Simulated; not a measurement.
Defect: interstitial Na in silicon, charge state +1. Computed with PBE, PAW (plane waves to 420 eV).

Cell of 216 host sites held at the relaxed PBE lattice; one k-point at (0.250, 0.250, 0.250); Fermi-Dirac width 0.01 eV, spin-restricted; finite-size errors left in. Static, classical nuclei. The charge state is imposed; whether it is stable for some Fermi level was not computed. Sites that were not tried may lie lower.

The step: a direct jump of one Na atom; the atom moves 2.37 Å along (-0.25, 0.25, -0.25) of the unit cell; the moving atom starts with neighbours 4 Si at 2.52, 6 Si at 2.79 Å and ends with 4 Si at 2.52, 6 Si at 2.79 Å. On the band's own sampling the forward barrier is 1.08 eV. Harmonic modes of the moving Na atom alone, all others held, come from finite differences of 0.015 Å. The program found a first-order saddle point.

Problem. Which three frequencies does the atom have at the start and at the saddle point?

Solution. start 9.2, 9.2, 9.2 THz; saddle point 5.5i, 12.3 and 12.3 THz.

Problem. What attempt frequency and zero-point change of the barrier follow from these modes alone, and what classical rate at 1000 K?

Solution. ν = (9.2 × 9.2 × 9.2) / (12.3 × 12.3) ≈ 5.1 THz. The zero-point energy changes the barrier by h/2 × (24.6 − 27.6) THz = -0.006 eV. The classical rate is ν exp(−1.08/0.0862) ≈ 2e7 s⁻¹. One atom's modes give a rough prefactor, not that of the whole cell.
